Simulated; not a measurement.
Start from LaMg in the CsCl type structure (space group Pm-3m, No. 221; a = 3.978 Å).

All numbers come from Kohn–Sham DFT with the r2SCAN functional, run with PAW and 500 eV plane waves, no spin-orbit coupling.

Before the change:

- Lattice parameter a: 397.8 pm
- Largest site moment: 0.00 μB

Modification: full substitution La → Gd, then cell and atoms are relaxed.

Tabulated Pauling electronegativity and covalent radius: La 1.10, 2.07 Å; Gd 1.20, 1.96 Å.

Task: What does the calculation give for the lattice parameter a after the change?

Result: The lattice parameter a drops by 14.4 pm to 383.4 pm.

Task: How does this affect the largest site moment?

Result: The largest site moment goes from zero to 7.43 μB.

The magnetic state is the one reached from the starting moments; the real material's order can differ, and small cells can't hold many antiferromagnetic ones. The state of the 4f shell was not checked for lower solutions. Stability against distortions was not tested.
